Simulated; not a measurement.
# A computed series for AgCl: response to strain

The parent structure is AgCl in the rock salt structure (space group Fm-3m, No. 225).

```xyz
2
Lattice="0.0000 2.7237 2.7237 2.7237 0.0000 2.7237 2.7237 2.7237 0.0000" Properties=species:S:1:pos:R:3 pbc="T T T"
Ag     0.0000     0.0000     0.0000
Cl     2.7237     2.7237     2.7237
```

Cartesian axes are those of the cell as printed.

Strains are applied to the cell and any free atomic positions relax; under biaxial strain the out-of-plane vector relaxes too.

Computed with PBEsol (PAW, spin-orbit coupling left out).

Notes on the quantities. energy relative to the base: free energy F.

```tsv
biaxial strain, plane normal [001], relaxed out of plane (%)	energy relative to the base (meV/atom)
-3	9.7
-2.5	6.5
-2	4.0
-1.5	2.2
-1	0.9
-0.5	?
0	0.0
```

Q: Fit ΔE = Aε² + Bε³ (ε in %) to the rows shown and predict the withheld row.

A: Least squares on the printed values gives A = 0.852 and B = -0.075 meV/atom (largest residual 0.0 meV/atom); this predicts 0.2 meV/atom, and the run gives 0.2 meV/atom, in agreement.

Stability against distortions was not tested.
